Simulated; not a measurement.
# Mg2Ge, pressure series

The reference is Mg2Ge in the anti-fluorite structure (space group Fm-3m, No. 225).

Space group Fm-3m (No. 225); a = b = c = 6.3640 Å, α = β = γ = 90.00°

```
atom  site  symmetry       x       y       z
----  ----  --------  ------  ------  ------
Ge      4a      m-3m  0.0000  0.0000  0.0000
Mg      8c      -43m  0.2500  0.2500  0.2500
```
(The calculation used a cell of 3 atoms; values per cell refer to that cell.)

Cell and atoms are relaxed at each pressure.

The values are results of PBEsol (PAW; 420 eV plane waves; no spin-orbit coupling), earlier PAW set, not measurements.

```csv
pressure (GPa),volume per atom (Å³/atom)
-2,22.391
-1,21.912
0,21.478
3,20.408
5,19.813
7.5,?
10,18.629
```

Task: Fit the third-order Birch–Murnaghan form P(V) = (3B₀/2)[(V₀/V)^(7/3) − (V₀/V)^(5/3)]·[1 + (3/4)(B₀′ − 4)((V₀/V)^(2/3) − 1)] (squares taken in P) to the rows shown and predict the withheld row.

Result: Least squares on the printed values gives V₀ = 21.482 Å³/atom, B₀ = 52.5 GPa, B₀′ = 4.1; this predicts 19.179 Å³/atom, and the run gives 19.179 Å³/atom, in agreement.

Load acts through the strain it causes; cell and atoms are relaxed under it. No phonon test of stability was made. No other phases were tried under pressure. All final runs are without spin polarisation.
